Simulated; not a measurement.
By hand: formation energy of SiGeC2 (P3m1) from the elements

We look at the formation energy of SiGeC2 (P3m1) from the elements. Reaction: 2 C (graphite) + Si (diamond) + Ge (diamond) → SiGeC2 (P3m1). A negative value means that the right-hand side lies lower. The value is per atom of the solid.

SiGeC2 (P3m1), 4 atoms in the cell; this is a structure built by hand that this text hasn't matched to a measured one. Conventional cell: a = b = 3.147 Å, c = 5.181 Å, α = β = 90.00°, γ = 120.00°.

Setting: static, neutral cells (PAW) whose structures rest at the PBE+D3(BJ) level. The program runs with its default PAW set. Other levels take these structures, unless marked own geometry. The lattices are those relaxed with PBE+D3(BJ), so at other levels the solids can be strained, which adds to the spread. The state moves with the level: Ge (diamond) is free of partly filled levels with r2SCAN+D4 (own geometry) but metallic or partly filled with PBE.

Total energies of the cells in eV, at zero smearing width. They compare only within one column; the weights balance every element.

```tsv
cell	atoms	weight	r2SCAN+D4	r2SCAN+D4 (own geometry)
SiGeC2 (P3m1)	4	+2	-5445.56724	-5445.56864
C (graphite)	4	−1	-1006.96431	-1006.97076
Si (diamond)	2	−1	-1278.37031	-1278.37052
Ge (diamond)	2	−1	-8606.02982	-8606.03524
```

r2SCAN+D4: 2 × (-5445.56724) − (-1006.96431) − (-1278.37031) − (-8606.02982) = 0.230 eV; dividing by 8 atoms gives 0.03 eV/atom.

r2SCAN+D4 (own geometry): 2 × (-5445.56864) − (-1006.97076) − (-1278.37052) − (-8606.03524) = 0.239 eV; dividing by 8 atoms gives 0.03 eV/atom.

What follows from the r2SCAN+D4 value: A formula unit of SiGeC2 has 4 atoms, so it forms with 0.0287 × 4 = 0.115 eV, or 11.1 kJ/mol at 96.485 kJ/mol per eV.
